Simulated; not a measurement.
System: AlB2-type TmSi2, an idealised cell with every silicon site filled (the real AlB2-type thulium silicide is silicon-deficient, so its measured cell isn't directly comparable). Method: r²SCAN+rVV10 (plane waves, PAW).

Numerical settings: plane-wave cutoff 560 eV, 18×18×14 k mesh (along the axes of the cell as run), Fermi–Dirac smearing 0.05 eV, spin-polarised start, scalar-relativistic PAW data made under PBE.

Computed at the level's own relaxed cell.

Task: What does this level give for the equilibrium lattice constant a and c axis length?

Result: 
* **equilibrium lattice constant a**: 4.029 Å
* **c axis length**: 3.917 Å

Note: the magnetic order (ferromagnetic) was assumed, not searched for or taken from measurement; the relaxation could not lower the start's symmetry, so the cell can be a saddle point above a distorted one; the 4f shell is treated without U or exact exchange, so its levels and filling can be wrong.

Spin–orbit coupling is not included; it can open a gap where bands touch, and shift volumes and moduli.

The result took around 10 core-minutes (rough).

The program is a quantum-chemistry and plane-wave code.
